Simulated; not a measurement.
The reference is RbCaH3 in the cubic perovskite structure (space group Pm-3m, No. 221; a = 4.472 Å). Axes: x, y, z lie along the cube axes.

Perturbation: biaxial strain +0.88 %, plane normal [001], relaxed out of plane (Cartesian); in-plane vectors clamped, the third vector and the atoms free.

Levels (PAW): PBEsol (420 eV, scalar-relativistic without spin-orbit coupling); r2SCAN (500 eV, no SOC); HSE06 (420 eV, no spin-orbit coupling).

One geometry, relaxed with PBEsol, under each level:

```tsv
level	band gap	lowest conduction level above the VBM at special points	pressure
PBEsol	3.05 eV	R 3.05 eV; M 3.05 eV; A 4.37 eV; Z 5.60 eV	-0.36 GPa
r2SCAN	3.75 eV	R 3.75 eV; M 3.75 eV; A 5.04 eV; Z 6.34 eV	0.40 GPa
HSE06	4.44 eV	R 4.44 eV; M 4.44 eV; A 5.89 eV; Γ 7.94 eV	–
```

Single points use the geometry relaxed with PBEsol. Their cutoffs differ, which shifts pressures a little. HSE06 was sampled on its mesh, a few special points and the semilocal edge points, so its gap is an upper bound. Whether these cells are dynamically stable was not tested. Many cubic perovskites are stable only at high temperature; tilts and polar distortions were not tested. k-point labels follow each cell's own Brillouin zone.
